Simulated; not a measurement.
Consider a periodic stack without vacuum, tetragonal MoSi2 (1 1 0) on rock-salt PbTe (1 1 1) (film strained to the substrate, started from cuts of the bulks and a machine-learned relaxation; slabs Pb4Te4 and Mo4Si8, both stoichiometric): substrate slab Pb4Te4, film Mo4Si8, surface cells [[0, 1], [-1, 0]] and [[-1, -1], [1, 0]], film strained by +2.1 and +2.2 %, outermost planes Te/Pb and MoSi/MoSi as cut, which need not be the usual terminations. Its start:

```yaml
crystal:
  lattice:
    - [4.64655, 0.00000, 0.01819]
    - [-2.32328, 4.02403, -0.06334]
    - [3.19737, -1.68493, 25.14409]
  atoms:
    - { symbol: Pb, position: [0.10404, 0.75525, 0.12454] }
    - { symbol: Pb, position: [0.39937, 0.54838, 0.27668] }
    - { symbol: Pb, position: [0.66122, 0.27296, 0.42579] }
    - { symbol: Pb, position: [0.92586, 0.00373, 0.57598] }
    - { symbol: Te, position: [0.48506, 0.29995, 0.04566] }
    - { symbol: Te, position: [0.76023, 0.15809, 0.19883] }
    - { symbol: Te, position: [0.02930, 0.90857, 0.35304] }
    - { symbol: Te, position: [0.29185, 0.63927, 0.50634] }
    - { symbol: Mo, position: [0.98448, 0.30609, 0.68713] }
    - { symbol: Mo, position: [0.45015, 0.84691, 0.77037] }
    - { symbol: Mo, position: [0.89991, 0.40142, 0.85973] }
    - { symbol: Mo, position: [0.38806, 0.95811, 0.94556] }
    - { symbol: Si, position: [0.64806, 0.63150, 0.68007] }
    - { symbol: Si, position: [0.32099, 0.96821, 0.68203] }
    - { symbol: Si, position: [0.10976, 0.17981, 0.77208] }
    - { symbol: Si, position: [0.78489, 0.52816, 0.77033] }
    - { symbol: Si, position: [0.56018, 0.71249, 0.86065] }
    - { symbol: Si, position: [0.24237, 0.06284, 0.85889] }
    - { symbol: Si, position: [0.06483, 0.29345, 0.94303] }
    - { symbol: Si, position: [0.72960, 0.63680, 0.95025] }
```

The start was prepared with a machine-learned potential, and the result is one local minimum, with the in-plane cell held and forces under 0.04 eV/Å; the film can end far from its bulk form.

These are PBE (plane waves to 420 eV, PAW) values and carry that method's errors. Scalar-relativistic, without spin–orbit coupling; the runs are not spin-polarised. Its k-point mesh 8×8×1, Fermi–Dirac width 0.05 eV.

### Question
Predict the relaxed interface.

### Answer
| Property | Value |
|---|---|
| period | 25.49 Å |
| heights between the nearest atoms of the two slabs at the two interfaces | 2.70 and 2.79 Å |
| Mo–Pb contacts across the interfaces within 1.22 times the sum of covalent radii | 1, mean 2.79 Å |
| Mo–Te contacts across the interfaces within 1.22 times the sum of covalent radii | 1, mean 2.80 Å |
